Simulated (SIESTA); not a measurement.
Worked example: relaxation of the atoms of MgH2 in its Pnma (cotunnite-type) high-pressure phase, not the ordinary rutile-type one (P1 once the atoms are displaced, 12 atoms in the cell, lattice held fixed) in SIESTA.

Computed with LDA PW92, numerical atomic orbitals DZP, PseudoDojo LDA standard norm-conserving potentials (rewritten from UPF to PSML) (SIESTA).

The change in words: atoms moved at random; MD.TypeOfRun: default → Broyden; MD.Steps: default → 40; MD.MaxForceTol: default → 0.03 eV/Ang. Reference geometry:
```
MgH2
1.0
    5.32038     0.00000     0.00000
    0.00000     3.12485     0.00000
    0.00000     0.00000     6.01898
Mg H
4 8
Cartesian
  3.98220   0.78121   2.38797
  1.33818   2.34364   3.63101
  3.99837   2.34364   5.39746
  1.32201   0.78121   0.62152
  2.53990   0.78121   5.01435
  2.78049   2.34364   1.00463
  0.12029   2.34364   2.00486
  5.20009   0.78121   4.01412
  3.40026   2.34364   3.45887
  1.92013   0.78121   2.56011
  4.58032   0.78121   0.44938
  0.74007   2.34364   5.56960
```

Reference input (self-consistent single point, DFT, LDA PW92, numerical atomic orbitals DZP, PseudoDojo LDA standard norm-conserving potentials (rewritten from UPF to PSML)): XC.functional = LDA; XC.authors = PW92; potentials = PseudoDojo LDA standard; PAO.BasisSize = DZP; PAO.EnergyShift = 0.005 Ry; MeshCutoff = 400 Ry; kgrid.MonkhorstPack = 3 6 3; OccupationFunction = FD; ElectronicTemperature = 10 K; MaxSCFIterations = 150; SCF.Mixer.Method = Broyden; SCF.Mixer.Weight = 0.1. This run's input differs from it in these lines:

```diff
@@ -18,14 +18,14 @@
 %block AtomicCoordinatesAndAtomicSpecies
-     3.982200268    0.781212250    2.387969332  1
-     1.338182732    2.343636750    3.631008668  1
-     3.998374232    2.343636750    5.397458332  1
-     1.322008768    0.781212250    0.621519668  1
-     2.539897640    0.781212250    5.014350382  2
-     2.780485360    2.343636750    1.004627618  2
-     0.120293860    2.343636750    2.004861382  2
-     5.200089140    0.781212250    4.014116618  2
-     3.400256775    2.343636750    3.458865897  2
-     1.920126225    0.781212250    2.560112103  2
-     4.580317725    0.781212250    0.449376897  2
-     0.740065275    2.343636750    5.569601103  2
+     3.982301355    0.757250908    2.380006224  1
+     1.343300941    2.366332528    3.632645830  1
+     3.994852139    2.323765835    5.390319824  1
+     1.303690689    0.765219273    0.665957783  1
+     2.532007512    0.807992206    5.012225683  2
+     2.812780084    2.337562044    1.021607155  2
+     0.099288988    2.359960961    2.016748864  2
+     5.204281602    0.750938713    3.996408785  2
+     3.405289858    2.352348829    3.448513255  2
+     1.932091766    0.782871545    2.557794796  2
+     4.561441006    0.832703512    0.429502232  2
+     0.750972060    2.312150771    5.562137570  2
 %endblock AtomicCoordinatesAndAtomicSpecies
@@ -51,2 +51,5 @@
 Diag.ParallelOverK           true
+MD.TypeOfRun                 Broyden
+MD.Steps                     40
+MD.MaxForceTol               0.03 eV/Ang
 WriteForces                  true
```

The program printed (abridged):

```
        iscf     Eharris(eV)        E_KS(eV)     FreeEng(eV)     dDmax    Ef(eV) dHmax(eV)
   scf:    1    -6550.926944    -6574.271469    -6574.271469  2.408095 -4.505562  5.102187
   scf:    2    -6574.962994    -6574.620818    -6574.620818  0.052179 -4.795169  4.431226
   scf:    3    -6576.359287    -6575.641979    -6575.641979  0.336763 -3.873978  0.289580
   scf:    4    -6575.645096    -6575.643587    -6575.643587  0.002751 -3.886049  0.231655
   scf:    5    -6575.646412    -6575.646073    -6575.646073  0.014639 -3.940096  0.116668
   [... 5 lines left out ...]
   scf:   11    -6575.646617    -6575.646617    -6575.646617  0.000027 -3.982112  0.000766
   scf:   12    -6575.646617    -6575.646617    -6575.646617  0.000017 -3.982116  0.000599
   scf:   13    -6575.646617    -6575.646617    -6575.646617  0.000012 -3.982111  0.000465
   scf:   14    -6575.646617    -6575.646617    -6575.646617  0.000009 -3.982103  0.000364
SCF Convergence by DM+H criterion
max |DM_out - DM_in|         :     0.0000089108
max |H_out - H_in|      (eV) :     0.0003637824
SCF cycle converged after 14 iterations

Using DM_out to compute the final energy and forces

siesta: E_KS(eV) =            -6575.6466

siesta: E_KS - E_eggbox =     -6575.6466

siesta: Atomic forces (eV/Ang):
     1   -0.066032    0.101244    0.006000
     2    0.009435   -0.084396    0.073577
     3   -0.012563    0.198372   -0.027167
     4    0.053816   -0.014219   -0.275708
     5   -0.002480   -0.099459    0.006237
     6   -0.086480    0.050690    0.012910
     7    0.101139   -0.034157   -0.104506
     8    0.002059    0.089994    0.069419
     9   -0.053849   -0.098140    0.033794
    10   -0.022701    0.059887    0.024637
    11    0.138490   -0.305510    0.095541
   [... lines left out ...]
outcell: Cell volume (Ang**3)        :    100.0679
        iscf     Eharris(eV)        E_KS(eV)     FreeEng(eV)     dDmax    Ef(eV) dHmax(eV)
siesta: FreeEng =     -6575.678573
siesta: Cell volume =        100.067878 Ang**3
siesta:          -0.93747853         -0.75966708  kBar
   [... lines left out ...]
     1     1.176539    8.823461  Mg
     2     1.174422    8.825578  Mg
     3     1.174437    8.825563  Mg
     4     1.175863    8.824137  Mg
     5    -0.645256    1.645256  H
     6    -0.647577    1.647577  H
     7    -0.645042    1.645042  H
     8    -0.644024    1.644024  H
     9    -0.529887    1.529887  H
    10    -0.529662    1.529662  H
    11    -0.529714    1.529714  H
    12    -0.530099    1.530099  H
 Total     0.000000
```

The run converged. 

Summary of the result:
- Free energy E − TS: -6575.6786 eV
- Top of the valence band (on the code's own zero): -5.02 eV
- Gap on the k-point mesh: 1.90 eV
- Pressure: -0.09 GPa
- Largest force (vector length): 0.027 eV/Å
- Relaxation steps: 6

The starting cell comes from a database of computed structures (which also holds hypothetical and non-ambient phases and stackings), without a prior relaxation at this level. Its lattice was rescaled by a random factor within 2.5 % of one. For this run, on top of that: atoms moved at random. Values carry the incompleteness of an atom-centred basis.

Cost on one core of a shared machine: roughly 4 min.
